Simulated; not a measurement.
One hop of interstitial Na in silicon, charge +1 (Na moves farthest, from the lowest site run), by climbing-image NEB in supercells of different size; the k-point mesh changes with the cell. Computed with PBE, PAW (plane waves to 420 eV). Static nuclei, no finite-size correction. Saddle orders were checked for a part of the study's bands only and are not shown. Charge states are imposed.

```json
[
 {"Cell and mesh": "64 sites, 3×3×3 shifted, single points at the band's geometries", "Hop (Å)": "2.36", "Neighbours at the saddle": "6 Si at 2.47 Å", "Barrier (eV)": "1.10"},
 {"Cell and mesh": "216 sites, 2×2×2 shifted, single points at the band's geometries", "Hop (Å)": "2.37", "Neighbours at the saddle": "6 Si at 2.48 Å", "Barrier (eV)": "[?]"}
]
```

### Question
Fill in the missing entries.

### Answer

- 216 sites, 2×2×2 shifted, single points at the band's geometries, Barrier (eV): 1.09

From the smallest to the largest cell the barrier changes by -0.01 eV.
